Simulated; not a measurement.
The reference is ZnS (space group R3m, No. 160; a = 3.7838 Å, c = 27.8997 Å (hexagonal axes)).

Computed with PBEsol (plane waves to 420 eV, PAW, without spin-orbit coupling).

For the base:

- Gap between the host's bands: 2.13 eV

Modification: 0.807 holes added to each cell, a density of 7.0×10^21 cm⁻³, with a uniform compensating background at fixed cell and a 300 K Fermi–Dirac width.

Problem. Predict the new Fermi level from band edge.

Solution. The Fermi level relative to the doped band's edge (positive inside the band; to 0.05 eV) is +0.55 eV.

Problem. Predict the new gap between the host's bands.

Solution. The gap between the host's bands goes up by 0.19 eV (2.13 eV → 2.32 eV).

Charged cell with a jellium background: band edges are those of the host's band count, energies are not comparable with the neutral cell, and many-body gap narrowing is missing. No phonon test of stability was made. This is not the structure that ZnS has at room temperature and ambient pressure.

The program is a first-principles code.
